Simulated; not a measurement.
## AlIr, thickness series

Take AlIr in the CsCl type structure (space group Pm-3m, No. 221; a = 2.989 Å; a cell from a computed database, its experimental status unchecked) as the base. Axes: x, y, z lie along the cube axes.

Free-standing slabs (2 atom(s) a layer) normal to [110] with 15 Å of vacuum; in-plane cell held at bulk.

Calculations: PBEsol (PAW, no spin-orbit coupling).

Notes on the quantities. layer's space group: with vacuum; excess energy per area of both faces: slab less bulk energy over the cell's area: twice a surface energy; uncertain by up to 0.2 J/m².

```tsv
change	layer's space group	excess energy per area of both faces	shortest interatomic distance
base	–	–	2.589 Å
1 layer	Pmmm (No. 47)	–	2.589 Å
2 layers	Pmma (No. 51)	4.86 J/m²	2.580 Å
3 layers	Pmmm (No. 47)	4.5 J/m²	2.511 Å
4 layers	Pmma (No. 51)	4.3 J/m²	2.497 Å
5 layers	Pmmm (No. 47)	4.2 J/m²	2.489 Å
6 layers	Pmma (No. 51)	4.1 J/m²	2.483 Å
7 layers	Pmmm (No. 47)	4.1 J/m²	2.480 Å
```

The excess energy carries the mismatch between the slab's and the bulk's meshes. Whether these cells are dynamically stable was not tested. The final runs are not spin-polarised.
